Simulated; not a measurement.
An input (PBE (plane waves to 420 eV, PAW, no spin-orbit coupling)):

Input:
```yaml
crystal:
  lattice:
    - [0, 2.7540214161, 2.7677915232]
    - [2.7540214161, 0, 2.7677915232]
    - [2.7540214161, 2.7540214161, 0]
  atoms:
    - { symbol: Mg, position: [0, 0, 0] }
    - { symbol: Se, position: [0.5, 0.5, 0.5] }
basis: { ecutwfc: 420, ecutrho_ratio: 4, xc_grid: 2, fft_grid_basis: typed }
kpoints: { mp_grid: { grid: [10, 10, 10] } }
hamiltonian:
  xc: pbe
  dispersion: none
  pseudopotentials: { kind: paw }
scf: { occupations: { method: fermi_dirac, width: 0.05 }, convergence: { dr2_threshold: 0.0000000002 } }
relax: { f_tol: 0.005, max_steps: 50 }
output: { forces: true, stress: true }
checkpoint: { write: state.ck, write_every: 1000 }
```

**Question.** Which symmetry and how many k-points will the program report, and about how many plane waves at Γ?

**Answer.** Space group I4/mmm (ITA 139) with 16 operations, k-points 102 of 1000, and 869 plane waves at Γ.

**Question.** And the final pressure?

**Answer.** -0.29 GPa (compression positive).

The cells carry an imposed strain or load. Whether these cells are dynamically stable was not tested. The cell was made from MgSe in the rock salt structure (space group Fm-3m, No. 225) by this change: uniaxial strain ε_zz = +0.50 %.
